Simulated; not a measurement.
The starting structures come from a database of crystals and need not be the phases stable at ambient conditions.

Tunnelling through a barrier is set by its complex band structure: the current falls as exp(−2κd) with the smallest κ.

Data:

```
LiNbO3
1.0
    5.54374     0.00000     0.00000
    0.53502     7.62980     0.00000
   -2.50436     3.81490     2.63472
Li Nb O
2 2 6
Direct
  0.50000   0.75000   0.00000
  0.50000   0.25000   0.00000
  0.00000   0.50000   0.00000
  0.00000   0.00000   0.00000
  0.87963   0.87037   0.37964
  0.12037   0.12964   0.62037
  0.50000   0.25000   0.37964
  0.50000   0.75000   0.62037
  0.12036   0.62963   0.24073
  0.87963   0.37037   0.75927
```

Space group of this cell: R-3c, the non-polar paraelectric structure of LiNbO3, not the ferroelectric R3c phase found at room temperature. The cell is taken as given; by r2SCAN its mean pressure is -9.4 GPa.

Transport runs along the normal of the first two printed cell vectors, the (110) plane of the conventional cell.

The gap is the functional's own, uncorrected, and κ follows it; spin-orbit coupling is left out. Mid-gap values are interpolated between the computed energies.

Problem. Estimate the band gap and the smallest decay constant κ at mid-gap that r2SCAN returns for this system.

Solution. Gap 2.80 eV on a 12×12×12 mesh; κ = 0.307 1/Å, at the zone centre.
